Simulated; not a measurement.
Cell and atoms of molten Sn$_{12}$Sb$_{12}$S$_{36}$: The frame is taken from the liquid, at a set temperature of 1300 K (mean kinetic temperature of the stretch 1318 K), run with the CHGNet potential and a short-range wall. The volume is set by the preparation, not predicted. It is a model cell: composition and starting density were chosen by hand, and all elements were melted together. Levels lie close to the Fermi energy in this frame, and no moments were tried. The stretch lasted under a few ps.

```
CELL_PARAMETERS angstrom
     11.95814     0.00000     0.00000
      0.00000    11.95814     0.00000
      0.00000     0.00000    11.95814
ATOMIC_POSITIONS crystal
  Sn 0.91767 0.07251 0.28620
  Sn 0.05302 0.44787 0.25546
  Sn 0.79747 0.44220 0.42970
  Sn 0.81030 0.64057 0.87019
  Sn 0.01999 0.81773 0.29603
  Sn 0.34667 0.42637 0.45501
  Sn 0.56481 0.32371 0.66981
  Sn 0.47318 0.63017 0.94673
  Sn 0.21006 0.22967 0.84059
  Sn 0.49081 0.77548 0.37502
  Sn 0.45423 0.52243 0.21476
  Sn 0.52273 0.10033 0.34802
  Sb 0.13901 0.55124 0.71417
  Sb 0.14498 0.84401 0.80939
  Sb 0.56684 0.97308 0.96998
  Sb 0.29133 0.85528 0.10802
  Sb 0.15699 0.62659 0.12400
  Sb 0.29273 0.94730 0.53154
  Sb 0.18359 0.27632 0.60399
  Sb 0.77903 0.00267 0.60733
  Sb 0.23342 0.13839 0.17406
  Sb 0.69462 0.33270 0.07540
  Sb 0.67660 0.73991 0.55264
  Sb 0.85513 0.24139 0.71668
  S  0.51984 0.59881 0.50475
  S  0.11973 0.23645 0.02029
  S  0.48469 0.79740 0.12287
  S  0.38440 0.07058 0.92227
  S  0.63722 0.81978 0.78375
  S  0.05599 0.79023 0.60564
  S  0.71063 0.64139 0.13478
  S  0.85045 0.54368 0.21201
  S  0.94058 0.14721 0.52004
  S  0.34032 0.79479 0.92671
  S  0.35178 0.03145 0.75654
  S  0.29308 0.31758 0.25929
  S  0.96475 0.53250 0.03958
  S  0.80121 0.89690 0.78882
  S  0.82840 0.20355 0.14066
  S  0.97615 0.28316 0.37689
  S  0.06554 0.01677 0.15281
  S  0.33879 0.46834 0.71859
  S  0.08325 0.11736 0.72600
  S  0.83169 0.84916 0.36645
  S  0.00231 0.39896 0.73639
  S  0.65837 0.13242 0.73094
  S  0.31227 0.96183 0.31993
  S  0.27901 0.59249 0.32349
  S  0.25987 0.74887 0.60293
  S  0.78051 0.77945 0.05370
  S  0.36099 0.15261 0.55246
  S  0.54498 0.93020 0.50493
  S  0.33564 0.50026 0.04785
  S  0.65080 0.33681 0.28314
  S  0.77596 0.11919 0.00139
  S  0.70482 0.38876 0.83348
  S  0.11729 0.46056 0.50975
  S  0.88678 0.65862 0.58111
  S  0.59987 0.02885 0.17667
  S  0.11479 0.79555 0.00541
```

Computed with PBE-D3(BJ), scalar-relativistic without spin-orbit coupling (plane waves to 420 eV, PAW). Sampling: one k-point at (1/4, 1/4, 1/4); Fermi-Dirac width 0.1 eV; no spin polarisation. One k-point is coarse where levels lie close to the Fermi energy, as here: forces can move by some tenths of an eV/Å on a denser mesh.

What static pressure (without the ions' kinetic part) does the frame have on this sampling and cutoff?

-0.61 GPa

Which atoms bear the largest forces, and how large is the r.m.s. force component?

S60 (3.41 eV/Å along [-0.99, -0.04, -0.10]), S34 (3.11 eV/Å along [0.26, -0.09, -0.96]), Sb16 (1.84 eV/Å along [-0.16, 0.43, 0.89]), S27 (1.81 eV/Å along [0.90, -0.43, 0.05]), Sn10 (1.66 eV/Å along [-0.55, -0.28, -0.78]), Sb23 (1.65 eV/Å along [0.83, -0.37, 0.41]), Sn1 (1.63 eV/Å along [-0.55, 0.01, 0.84]), Sb14 (1.37 eV/Å along [0.72, 0.29, -0.63]). The r.m.s. component is 0.65 eV/Å.
